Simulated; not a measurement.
# CsCl-type RbCl (model structure): lattice parameter a by level of theory

No measured value is used here.

```tsv
level (code)	value (Å)
LDA	3.786
PBE	4.001
PBEsol	3.887
HSE06	3.969
```

K meshes differ between the levels. The program's density-functional and Hartree–Fock values are scalar-relativistic unless marked +SOC, with PAW data made under PBE.

A model structure was made by putting elements into a prototype or built by hand; it is no filed structure, need not be a known phase, and can be a saddle point held by its symmetry.

The program is a code for electronic structure.
